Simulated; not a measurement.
Consider an 8-atom supercell of CdSe in the wurtzite structure (space group P6_3mc, No. 186; a = 4.3829 Å, c = 7.1547 Å) at its relaxed geometry.

Level of theory: plane-wave PAW DFT at the PBE level (unnamed code 420 eV), scalar-relativistic without spin-orbit coupling, earlier PAW set.

Base values:

| Property | Value |
|---|---|
| Pressure | 0.0 GPa |

The change: a neutral H interstitial (started 2.80 Å from the nearest host atom), atoms relaxed at fixed cell, starting from a slightly rattled geometry.

How does this affect the largest displacement of a host atom from its site in the perfect cell?

The largest displacement of a host atom from its site in the perfect cell is 0.28 Å.

Predict the new pressure.

The pressure goes from zero to 0.5 GPa.

Estimate the effect on the final site of the added atom.

The final site of the added atom amounts to 1 Cd at 1.97 Å.

The H site is the one reached from this starting point and may not be the lowest in energy. In so small a cell the defect repeats every few ångströms: this is an ordered compound, not a dilute defect. The mesh was chosen for an insulator and is coarse for the gapless case. The defect cell is spin-polarised and ends with 1.0 μB.
